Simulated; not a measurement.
An input (r2SCAN/PAW, spin-orbit coupling left out):

Input:
```yaml
crystal:
  lattice:
    - [3.5617837597, 0, 0]
    - [0, 3.5617837597, 0]
    - [0, 0, 7.909752072]
  atoms:
    - { symbol: Na, position: [0, 0, 0] }
    - { symbol: Li, position: [0.5, 0.5, 0.7107373872] }
    - { symbol: Li, position: [0, 0, 0.5] }
    - { symbol: Li, position: [0.5, 0.5, 0.2892626128] }
basis: { ecutwfc: 500, ecutrho_ratio: 4, xc_grid: 4, fft_grid_basis: typed }
kpoints: { mp_grid: { grid: [13, 13, 6] } }
hamiltonian:
  xc: r2scan
  dispersion: none
  pseudopotentials: { kind: paw }
scf: { occupations: { method: fermi_dirac, width: 0.05 }, convergence: { dr2_threshold: 0.0000000004 } }
output: { forces: true, stress: true }
checkpoint: { write: state.ck, write_every: 1000 }
```

Task: Which set-up lines will the program print for symmetry, k-points, plane waves at Γ and bands?

Result: Space group P4/mmm (ITA 123) with 16 operations, k-points 112 of 1014, 2589 plane waves at Γ, 13 bands.

Each x is one ordered arrangement in a small cell, which overstates ordering effects compared with a random alloy. Relaxations can't break the symmetry they start with, and stability was not tested.
